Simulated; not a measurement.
Consider the energy of the reaction as written. Reaction: 1/2 cell B → cell A. A negative value means that the right-hand side lies lower.

Cell A: a sheet of composition Sb, 1 atom, square cell of 2.98 Å (8.9 Å²), symmetry P4/mmm, 0.0 Å thick under 16 Å of vacuum, in-plane vectors relaxed; planes from bottom to top: Sb; a model cell; spin state with PBE: no moments, k-point mesh 12×12×1.
```
Sb
1.0
    2.97819     0.00000     0.00000
    0.00000     2.97819     0.00000
    0.00000     0.00000    16.00000
Sb
1
Direct
  0.00000   0.00000   0.50000
```

Cell B: a sheet of composition Sb2, 2 atoms, hexagonal cell of 4.12 Å (14.7 Å²), symmetry P-3m1, 1.6 Å thick under 16 Å of vacuum, in-plane vectors relaxed; planes from bottom to top: Sb × 2; a model cell; spin state with PBE: run without spin, k-point mesh 12×12×1.
```yaml
crystal:
  lattice:
    - [4.12235, 0.00000, 0.00000]
    - [-2.06118, 3.57006, 0.00000]
    - [0.00000, 0.00000, 17.65000]
  atoms:
    - { symbol: Sb, position: [0.33333, 0.66667, 0.54630] }
    - { symbol: Sb, position: [0.66667, 0.33333, 0.45370] }
```

Plane-wave PAW calculations with the program, its default PAW set, cutoff 420 eV, 500 eV for r2SCAN. The structures are at rest with PBE; other levels are single points on them. Neutral cells; Fermi-Dirac smearing of at most 0.05 eV in the solids, energies taken to zero width. The lattices are those relaxed with PBE, so at other levels the solids can be strained, which adds to the spread. A dispersion term (D3(BJ), or D4 for r2SCAN) was computed beside these levels and is taken off wherever the name lacks it. No zero-point or thermal terms. Spin-orbit coupling is left out. The state moves with the level: A has a net moment of 0.2 μB with r2SCAN and 0.0 μB with PBE. The cells' k-point meshes differ in density, so the last digit is unsettled. Cell A has symmetry P4/mmm and got no random move, so less symmetric positions, which may lie lower, weren't tried. Cell B has symmetry P-3m1 and got no random move, so less symmetric positions, which may lie lower, weren't tried.

Q: Estimate the value that PBE returns for this input.

A: 0.52 eV, for 1/2 cell B → cell A.

Q: How does the value move with the functional?

A: 
| Method | value (eV) | less PBE |
|---|---|---|
| r2SCAN | 0.61 | 0.09 |

The two levels differ by 0.09 eV, and both put cell B lower.
